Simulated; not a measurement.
Start from HgSe in the zinc blende structure (space group F-43m, No. 216; a = 6.183 Å).

Level of theory: r2SCAN (PAW, without spin-orbit coupling).

Before the change:

The volume per atom comes out as 29.55 Å³.

Modification: cell and atoms relaxed at a pressure of 0.9 GPa.

Q: What happens to the volume per atom?

A: The volume per atom shrinks by 0.496 Å³ (29.55 Å³ → 29.06 Å³).

A case with no gap was solved on a k-mesh chosen for an insulator, which is coarse for it. Load acts through the strain it causes; cell and atoms are relaxed under it. Stability against distortions was not tested. All final runs are without spin polarisation.
